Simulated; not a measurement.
The parent structure is an 8-atom supercell of Ir in the fcc (Cu type) structure (space group Fm-3m, No. 225; a = 3.844 Å) at its relaxed geometry.

Calculations: r2SCAN (PAW, no spin-orbit coupling).

One neutral defect a cell, atoms relaxed at fixed cell.

One change was made to it. Results:

The pressure rises by 8.6 GPa (0.3 GPa → 8.9 GPa); the largest displacement of a host atom from its site in the perfect cell amounts to 0.03 Å.

**Question.** What was done to the base?
A) Ir vacancy, symmetric start
B) H interstitial (started 1.92 Å from the nearest host atom)
C) Os on a Ir site, symmetric start

**Answer.** B, H interstitial (started 1.92 Å from the nearest host atom). For comparison, the pressure in the other runs: Os on a Ir site, symmetric start gives -0.7 GPa; Ir vacancy, symmetric start gives -13.9 GPa.

In so small a cell the defect repeats every few ångströms: this is an ordered compound, not a dilute defect. Defects with a symmetric start kept the site's symmetry and may sit on a saddle; the others started slightly shaken. All final runs are without spin polarisation.
